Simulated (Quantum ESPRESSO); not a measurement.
Quantum ESPRESSO run on Rh (Fm-3m, 1 atom in the cell): self-consistent single point

Computed with PBE, SSSP 1.1.2 efficiency (PBE) pseudopotentials (plane waves; Quantum ESPRESSO 7.5).

The input file:

```fortran
&control
   calculation = 'scf'
   prefix = 'run'
   outdir = './tmp'
   pseudo_dir = './'
   verbosity = 'high'
   tprnfor = .true.
   tstress = .true.
/
&system
   ibrav = 2
   A = 3.76791000
   nat = 1
   ntyp = 1
   ecutwfc = 60
   occupations = 'smearing'
   smearing = 'gaussian'
   degauss = 0.0073499
/
&electrons
   conv_thr = 1e-10
   mixing_beta = 0.4
/
ATOMIC_SPECIES
Rh   102.9055  Rh_ONCV_PBE-1.0.oncvpsp.upf
ATOMIC_POSITIONS angstrom
Rh    0.00000000    0.00000000    0.00000000
K_POINTS automatic
15 15 15  0 0 0
```

The program printed (abridged):

```
     G-vector sticks info
     --------------------
     sticks:   dense  smooth     PW     G-vecs:    dense   smooth      PW
     Sum         421     421    139                 5769     5769    1067

     bravais-lattice index     =            2
     lattice parameter (alat)  =       7.1203  a.u.
     unit-cell volume          =      90.2481 (a.u.)^3
     number of atoms/cell      =            1
     number of atomic types    =            1
     number of electrons       =        17.00
     number of Kohn-Sham states=           13
     kinetic-energy cutoff     =      60.0000  Ry
     charge density cutoff     =     240.0000  Ry
     scf convergence threshold =      1.0E-10
     mixing beta               =       0.4000
     number of iterations used =            8  plain     mixing
     Exchange-correlation= PBE
                           (   1   4   3   4   0   0   0)

     crystal axes: (cart. coord. in units of alat)
               a(1) = (  -0.500000   0.000000   0.500000 )
               a(2) = (   0.000000   0.500000   0.500000 )
               a(3) = (  -0.500000   0.500000   0.000000 )

     reciprocal axes: (cart. coord. in units 2 pi/alat)
               b(1) = ( -1.000000 -1.000000  1.000000 )
               b(2) = (  1.000000  1.000000  1.000000 )
               b(3) = ( -1.000000  1.000000 -1.000000 )

     ./Rh_ONCV_PBE-1.0.oncvpsp.upf
     Pseudo is Norm-conserving, Zval = 17.0
     Using radial grid of 1442 points,  6 beta functions with:

     atomic species   valence    mass     pseudopotential
     Rh               17.00   102.90550     Rh( 1.00)

     48 Sym. Ops., with inversion, found

     point group O_h (m-3m)
     there are 10 classes
   Cartesian axes

     site n.     atom                  positions (alat units)
         1        Rh     tau(   1) = (   0.0000000   0.0000000   0.0000000  )

   Crystallographic axes

     site n.     atom                  positions (cryst. coord.)
         1        Rh     tau(   1) = (  0.0000000  0.0000000  0.0000000  )

     number of k points=   120  Gaussian smearing, width (Ry)=  0.0073
                       cart. coord. in units 2pi/alat
        k(    1) = (   0.0000000   0.0000000   0.0000000), wk =   0.0005926
        k(    2) = (  -0.0666667   0.0666667  -0.0666667), wk =   0.0047407
        k(    3) = (  -0.1333333   0.1333333  -0.1333333), wk =   0.0047407
   [... 117 lines left out ...]

     Dense  grid:     5769 G-vectors     FFT dimensions: (  25,  25,  25)

     Initial potential from superposition of free atoms

     starting charge      16.9996, renormalised to      17.0000

     Self-consistent Calculation

     iteration #  1     ecut=    60.00 Ry     beta= 0.40
     Davidson diagonalization with overlap

---- Real-time Memory Report at c_bands before calling an iterative solver
            60 MiB given to the printing process from OS
            24 MiB allocation reported by mallinfo(arena+hblkhd)
------------------
     ethr =  1.00E-02,  avg # of iterations =  3.7

     Threshold (ethr) on eigenvalues was too large:
     Diagonalizing with lowered threshold

     Davidson diagonalization with overlap

---- Real-time Memory Report at c_bands before calling an iterative solver
            61 MiB given to the printing process from OS
            25 MiB allocation reported by mallinfo(arena+hblkhd)
------------------
     ethr =  2.47E-05,  avg # of iterations =  3.2

     total energy              =    -216.92464581 Ry
     estimated scf accuracy    <       0.00475428 Ry

     iteration #  2     ecut=    60.00 Ry     beta= 0.40
     Davidson diagonalization with overlap

---- Real-time Memory Report at c_bands before calling an iterative solver
            62 MiB given to the printing process from OS
            26 MiB allocation reported by mallinfo(arena+hblkhd)
------------------
     ethr =  2.80E-05,  avg # of iterations =  1.2

     total energy              =    -216.92506888 Ry
     estimated scf accuracy    <       0.00060347 Ry

     iteration #  3     ecut=    60.00 Ry     beta= 0.40
     Davidson diagonalization with overlap

---- Real-time Memory Report at c_bands before calling an iterative solver
            63 MiB given to the printing process from OS
            26 MiB allocation reported by mallinfo(arena+hblkhd)
------------------
     ethr =  3.55E-06,  avg # of iterations =  1.5

     total energy              =    -216.92510136 Ry
     estimated scf accuracy    <       0.00011585 Ry

   [... 2 blocks of this kind left out ...]

     iteration #  6     ecut=    60.00 Ry     beta= 0.40
     Davidson diagonalization with overlap

---- Real-time Memory Report at c_bands before calling an iterative solver
            63 MiB given to the printing process from OS
            27 MiB allocation reported by mallinfo(arena+hblkhd)
------------------
     ethr =  9.93E-10,  avg # of iterations =  2.0

     total energy              =    -216.92510537 Ry
     estimated scf accuracy    <          8.1E-10 Ry

     iteration #  7     ecut=    60.00 Ry     beta= 0.40
     Davidson diagonalization with overlap

---- Real-time Memory Report at c_bands before calling an iterative solver
            63 MiB given to the printing process from OS
            27 MiB allocation reported by mallinfo(arena+hblkhd)
------------------
     ethr =  4.74E-12,  avg # of iterations =  2.0

     End of self-consistent calculation

          k = 0.0000 0.0000 0.0000 (   725 PWs)   bands (ev):

   -54.8990 -22.3247 -22.3247 -22.3247  15.9889  20.8880  20.8880  20.8880
    23.0708  23.0708  40.5101  46.1175  46.1175

     occupation numbers
     1.0000   1.0000   1.0000   1.0000   1.0000   1.0000   1.0000   1.0000
     1.0000   1.0000   0.0000   0.0000   0.0000

          k =-0.0667 0.0667-0.0667 (   719 PWs)   bands (ev):

   -54.8936 -22.3607 -22.3296 -22.3296  16.1720  20.8069  20.9607  20.9607
    23.0306  23.0306  40.7724  45.0969  46.3796

     occupation numbers
     1.0000   1.0000   1.0000   1.0000   1.0000   1.0000   1.0000   1.0000
     1.0000   1.0000   0.0000   0.0000   0.0000

   [... 118 blocks of this kind left out ...]

     the Fermi energy is    24.1221 ev

!    total energy              =    -216.92510537 Ry
     estimated scf accuracy    <          9.5E-11 Ry
     smearing contrib. (-TS)   =      -0.00048969 Ry
     internal energy E=F+TS    =    -216.92461568 Ry

     The total energy is F=E-TS. E is the sum of the following terms:
     one-electron contribution =     -42.12186445 Ry
     hartree contribution      =      33.28972359 Ry
     xc contribution           =     -22.00174873 Ry
     ewald contribution        =    -186.09072609 Ry

     convergence has been achieved in   7 iterations

     Forces acting on atoms (cartesian axes, Ry/au):

     atom    1 type  1   force =     0.00000000    0.00000000    0.00000000

     Total force =     0.000000     Total SCF correction =     0.000000

          total   stress  (Ry/bohr**3)                   (kbar)     P=      138.10
   0.00093877   0.00000000   0.00000000          138.10        0.00        0.00
   0.00000000   0.00093877  -0.00000000            0.00      138.10       -0.00
   0.00000000  -0.00000000   0.00093877            0.00       -0.00      138.10

   JOB DONE.
```

The run converged in 7 iterations.

The starting cell comes from a database of computed structures (which also holds hypothetical and non-ambient phases and stackings), without a prior relaxation at this level. Its lattice was rescaled by a random factor within 2.5 % of one. Spin polarisation is off. With a pressure of about 14 GPa the cell is away from its equilibrium volume at this level.
